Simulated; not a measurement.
## MgS: element substitutions

Take MgS in the rock salt structure (space group Fm-3m, No. 225; a = 5.182 Å) as the base.

Each row replaces one element on all its sites; cell and atoms are relaxed.

All numbers come from DFT with PBEsol, PAW potentials and a 420 eV plane-wave cutoff, no spin-orbit coupling.

| case | band gap | volume per atom |
|---|---|---|
| base | 2.73 eV | 17.39 Å³ |
| S → C | zero | 12.03 Å³ |
| Mg → Ca | 2.16 eV | 22.34 Å³ |
| S → O | ? | ? |

Some entries are withheld; estimate them.


- S → O, band gap: 4.62 eV
- S → O, volume per atom: 9.36 Å³

No phonon test of stability was made. As relaxed here, MgC is a hypothetical phase, not in the database extracts checked. The final runs are not spin-polarised.
